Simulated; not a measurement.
Consider a 24-atom cell of (Zr,Sn)O2 started in the monoclinic (baddeleyite) structure, site fractions Zr 0.500, Sn 0.500, short-range order -0.43 among the nearest mixed sites of the first mixed sublattice (0 is random, a negative value favours unlike neighbours), space group P2_1 at the end, its cell sheared by up to 6° against the end member's. Its start:

```xyz
24
Lattice="10.3970 0.0000 -1.3806 0.0000 5.0848 0.0000 0.1943 0.0000 5.6043" Properties=species:S:1:pos:R:3 pbc="T T T"
Sn     1.4468     2.4987     3.6686
Sn     6.6452     2.4987     2.9783
Zr     3.8522     2.7212     1.1071
Zr     9.0508     2.7212     0.4168
Sn     4.0431     5.0411     4.0476
Sn     9.2417     5.0411     3.3573
Zr     1.4434     0.1788     1.0047
Zr     6.6418     0.1788     0.3144
O      0.6088     1.0927     4.9172
O      5.8074     1.0927     4.2269
O      4.9381     4.0547    -0.0188
O     10.1365     4.0546    -0.7091
O      4.8810     3.6351     2.7990
O     10.0795     3.6351     2.1086
O      0.3575     1.5123     2.1307
O      5.5560     1.5122     1.4403
O      2.5484     3.7481     4.9205
O      7.7469     3.7481     4.2302
O      3.0498     1.1391     0.0311
O      8.2483     1.1391    -0.6592
O      2.9415     1.2057     2.7957
O      8.1399     1.2057     2.1054
O      2.2458     3.6815     2.0808
O      7.4443     3.6815     1.3904
```

Values marked by level come from PBE (plane waves to 420 eV, PAW); HSE06 (plane waves to 420 eV, PAW). Geometries and values that name no level are of the first. Spin–orbit coupling is left out. Its k-point mesh 2×4×4, Fermi–Dirac width 0.01 eV. HSE06 ran on meshes of its own (2×3×3); its edges and gaps are taken over the mesh and over extra points off it, mostly where PBE has its edges.

Problem. Predict the alloy's volume, bond lengths and gap.

Solution. The volume per atom is 12.28 Å³. The O–Zr bonds (within 1.22 times the sum of covalent radii) is 2.218 Å on average, from 2.035 to 2.622 (28). The O–Sn bonds (within 1.22 times the sum of covalent radii) is 2.107 Å on average, from 2.050 to 2.156 (24) and the check of the structure type is not passed: over a tenth of the atoms count other neighbours than the ideal type within 1.2 times their shortest bond (scaled by covalent radii), so no mixing enthalpy is given. The PBE gap over the mesh and listed points off it comes out as 2.88 eV and the HSE06 gap (2×3×3 mesh) is 4.49 eV.
